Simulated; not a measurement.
Start of a relaxation of (SrTe)6/(NaI)6 rock salt (001) superlattice on SrTe:

```
CELL_PARAMETERS angstrom
      4.75176     0.00000     0.00000
      0.00000     4.75176     0.00000
      0.00000     0.00000    39.35100
ATOMIC_POSITIONS crystal
  Sr 0.00000 0.00000 0.00000
  Te 0.50000 0.50000 0.00000
  Sr 0.50000 0.50000 0.08539
  Te 0.00000 0.00000 0.08539
  Sr 0.00000 0.00000 0.17077
  Te 0.50000 0.50000 0.17077
  Sr 0.50000 0.50000 0.25616
  Te 0.00000 0.00000 0.25616
  Sr 0.00000 0.00000 0.34154
  Te 0.50000 0.50000 0.34154
  Sr 0.50000 0.50000 0.42693
  Te 0.00000 0.00000 0.42693
  Na 0.00000 0.00000 0.51026
  I  0.50000 0.50000 0.51026
  Na 0.50000 0.50000 0.59154
  I  0.00000 0.00000 0.59154
  Na 0.00000 0.00000 0.67282
  I  0.50000 0.50000 0.67282
  Na 0.50000 0.50000 0.75410
  I  0.00000 0.00000 0.75410
  Na 0.00000 0.00000 0.83539
  I  0.50000 0.50000 0.83539
  Na 0.50000 0.50000 0.91667
  I  0.00000 0.00000 0.91667
```

Calculation: PBE (plane waves to 420 eV, PAW). Spin–orbit coupling is left out. Its k-point mesh 5×5×1, Fermi–Dirac width 0.01 eV.

Held fixed: cell quantities a, b, angles; free forces relaxed under 0.02 eV/Å.

Q: What does it relax into, and how much energy is released?

A: The energy falls by 0.050 eV, and the end has space group P4/nmm, which the start had and the run cannot lower.

```
CELL_PARAMETERS angstrom
      4.75176     0.00000     0.00000
      0.00000     4.75176     0.00000
      0.00000     0.00000    39.50236
ATOMIC_POSITIONS crystal
  Sr 0.00000 0.00000 0.00190
  Te 0.50000 0.50000 0.00031
  Sr 0.50000 0.50000 0.08555
  Te 0.00000 0.00000 0.08616
  Sr 0.00000 0.00000 0.17110
  Te 0.50000 0.50000 0.17080
  Sr 0.50000 0.50000 0.25583
  Te 0.00000 0.00000 0.25612
  Sr 0.00000 0.00000 0.34138
  Te 0.50000 0.50000 0.34076
  Sr 0.50000 0.50000 0.42503
  Te 0.00000 0.00000 0.42661
  Na 0.00000 0.00000 0.50766
  I  0.50000 0.50000 0.51095
  Na 0.50000 0.50000 0.59222
  I  0.00000 0.00000 0.59093
  Na 0.00000 0.00000 0.67237
  I  0.50000 0.50000 0.67302
  Na 0.50000 0.50000 0.75456
  I  0.00000 0.00000 0.75391
  Na 0.00000 0.00000 0.83471
  I  0.50000 0.50000 0.83600
  Na 0.50000 0.50000 0.91927
  I  0.00000 0.00000 0.91598
```
